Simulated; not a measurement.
Response to strain in HgS

Take HgS in the zinc blende structure (space group F-43m, No. 216) as the base.

```yaml
crystal:
  lattice:
    - [0.00000, 2.93793, 2.93793]
    - [2.93793, 0.00000, 2.93793]
    - [2.93793, 2.93793, 0.00000]
  atoms:
    - { symbol: Hg, position: [0.00000, 0.00000, 0.00000] }
    - { symbol: S, position: [0.25000, 0.25000, 0.25000] }
```

Cartesian axes are those of the cell as printed.

Strains are applied to the cell and any free atomic positions relax.

Method: PBEsol, PAW, 420 eV (no spin-orbit coupling).

Candidates:
(a) uniaxial strain ε_zz = −2.50 %
(b) uniaxial strain ε_zz = +0.50 %
(c) uniaxial strain ε_zz = +1.50 %

Notes on the quantities. energy relative to the base: free energy F.

### Question
Order them by energy relative to the base, lowest first.

### Answer
(b) uniaxial strain ε_zz = +0.50 % (+0.1 meV/atom), (c) uniaxial strain ε_zz = +1.50 % (+1.3 meV/atom), (a) uniaxial strain ε_zz = −2.50 % (+3.6 meV/atom)

A case with no gap was solved on a k-mesh chosen for an insulator, which is coarse for it. No phonon test of stability was made. All final runs are without spin polarisation.
